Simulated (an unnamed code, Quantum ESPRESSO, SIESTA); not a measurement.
## WC (P1, 2 atoms in the cell) computed with different codes at matched settings

Self-consistent single point, at a second geometry (atoms moved at random). First geometry:

```xyz
2
Lattice="1.4550 -2.5201 0.0000 1.4550 2.5201 0.0000 0.0000 0.0000 2.8400" Properties=species:S:1:pos:R:3 pbc="T T T"
W      0.0000     0.0000     0.0000
C      1.4550     0.8400     1.4200
```

Second geometry:
```yaml
crystal:
  lattice:
    - [1.45500, -2.52013, 0.00000]
    - [1.45500, 2.52013, 0.00000]
    - [0.00000, 0.00000, 2.84000]
  atoms:
    - { symbol: W, position: [0.99344, 0.98640, 0.00177] }
    - { symbol: C, position: [0.33990, 0.68026, 0.49823] }
```

Shared settings, as the unnamed code writes them: kpoints.mp_grid.grid = 17 17 15; scf.occupations.method = gaussian; scf.occupations.width = 0.272 eV. Potentials and cutoffs stand in the table.

```tsv
code	model	ΔF from the first geometry (meV/atom)	pressure (GPa)	largest force (eV/Å)	cutoff
unnamed code	PBE, default PAW files	18.1	4.54	1.026	default
SIESTA	GGA PBE, numerical atomic orbitals DZP, PseudoDojo PBE standard norm-conserving potentials (rewritten from UPF to PSML)	18.4	7.54	1.038	grid 350 Ry
Quantum ESPRESSO	PBE, SSSP 1.1.2 precision (PBE) pseudopotentials	18.2	5.63	1.034	55 Ry
```

On the unnamed code's run: spin-orbit coupling is off. Spin polarisation is off.

The spread over the programs that give each value: ΔF from the first geometry within 0.3 meV/atom; pressure within 3.00 GPa; largest force within 0.012 eV/Å.

SIESTA uses small atom-centred bases, whose incompleteness enters pressures, forces and empty levels differently from a plane-wave cutoff. The unnamed code's pressure is given at a fixed set of plane waves, as the other plane-wave codes print theirs; with its correction for the finite basis it is 4.85 GPa (the shift of 0.31 GPa shows how far the cutoff is from converged). In the pressure, SIESTA (by 2.45) lies more than 1 GPa from the median of the plane-wave programs.

The starting cell has typed, rounded lattice constants, without a prior relaxation at this level. For this run, on top of that: atoms moved at random.

Keys are those of the unnamed code.
